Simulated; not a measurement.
Faces of beta Ga2O3 in 1x1 cells, as slabs relaxed from ideal cuts; for each face the lowest of the symmetric, stoichiometric cuts and spin starts that were computed. The slabs keep the symmetry of their cuts; real faces may buckle, or reconstruct in larger cells. No spin-orbit coupling, no Hubbard U.

The numbers are results of PBE (plane waves to 420 eV, PAW), not measurements.

```json
[
 {"face": "(001)", "cell area (Å²)": "19.20", "outermost plane spacing of the ideal cut (Å)": "0.55", "γ unrelaxed (J/m²)": "2.42", "γ relaxed (J/m²)": "___", "ionisation potential, top face (eV)": "8.00"},
 {"face": "(100)", "cell area (Å²)": "18.12", "outermost plane spacing of the ideal cut (Å)": "0.12", "γ unrelaxed (J/m²)": "0.70", "γ relaxed (J/m²)": "___", "ionisation potential, top face (eV)": "–"},
 {"face": "(101) (4 Ga–O bonds formed; 2 Ga–O bonds broke; O ended outermost)", "cell area (Å²)": "46.18", "outermost plane spacing of the ideal cut (Å)": "0.42", "γ unrelaxed (J/m²)": "2.73", "γ relaxed (J/m²)": "1.59", "ionisation potential, top face (eV)": "___"},
 {"face": "(110) (2 Ga–O bonds formed; 6 Ga–O bonds broke; O ended outermost)", "cell area (Å²)": "36.70", "outermost plane spacing of the ideal cut (Å)": "0.22", "γ unrelaxed (J/m²)": "2.33", "γ relaxed (J/m²)": "1.33", "ionisation potential, top face (eV)": "6.86"},
 {"face": "(111)", "cell area (Å²)": "42.40", "outermost plane spacing of the ideal cut (Å)": "0.07", "γ unrelaxed (J/m²)": "1.70", "γ relaxed (J/m²)": "1.21", "ionisation potential, top face (eV)": "___"}
]
```

Task: Complete the blanks.

Result: 
- (001), γ relaxed (J/m²): 1.63
- (100), γ relaxed (J/m²): 0.47
- (101) (4 Ga–O bonds formed; 2 Ga–O bonds broke; O ended outermost), ionisation potential, top face (eV): 7.87
- (111), ionisation potential, top face (eV): 7.75
